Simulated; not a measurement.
System: BN (model structure, started from the rocksalt type, Fm-3m, No. 225, 2 atoms in the cell). Method: PBE0 form with 20 % exact exchange (PAW).

Settings: plane-wave cutoff 460 eV, 12×12×12 k mesh, Fermi–Dirac smearing 0.01 eV, scalar-relativistic PAW data made under PBE.

The cell is the one relaxed with PBEsol. Conventional cell: a = 3.4826 Å, b = 3.4826 Å, c = 3.4826 Å, α = 90.00°, β = 90.00°, γ = 90.00°.

```yaml
crystal:
  lattice:
    - [0.00000, 1.74129, 1.74129]
    - [1.74129, 0.00000, 1.74129]
    - [1.74129, 1.74129, 0.00000]
  atoms:
    - { symbol: N, position: [0.00000, 0.00000, 0.00000] }
    - { symbol: B, position: [0.50000, 0.50000, 0.50000] }
```

Q: List the 5 lowest band energies at Γ above −25 eV (eV, relative to the valence band maximum), grouping those that round alike.

A: At Γ: -24.43, -1.07 (×3), 11.28.

Note: the run warned that its exchange threshold was loose for the stress; the relaxation could raise the start's symmetry but not lower it, so the cell can be a saddle point; cell and atoms aren't relaxed at this level (pressure -2.9 GPa).

A model structure was made by putting elements into a prototype or built by hand; it is no filed structure, need not be a known phase, and can be a saddle point held by its symmetry.

The program is a first-principles code.
